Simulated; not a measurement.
## Response to strain in ZnCu2SnS4

The reference is ZnCu₂SnS₄ (space group I-4, No. 82; a = 5.468 Å, c = 10.935 Å).

Strains are applied to the cell and any free atomic positions relax.

Method: PBE/PAW, scalar-relativistic without spin-orbit coupling.

Notes on the quantities. pressure: mean of the normal stresses, compression positive.

```
isotropic strain (%)  pressure (GPa)
--------------------  --------------
0                                0.0
0.75                               ?
1.5                             -2.7
2.25                            -3.9
3                               -4.9
```

Q: Fit P = P₀ − Bδ + Cδ² with δ = (1 + ε)³ − 1 to the rows shown and predict the withheld row.

A: Least squares on the printed values gives P₀ = 0.0 GPa, B = 65.9 GPa (at held cell shape), C = 139 GPa (largest residual 0.0 GPa); this predicts -1.4 GPa, and the run gives -1.4 GPa, in agreement.

Stability against distortions was not tested. All final runs are without spin polarisation.
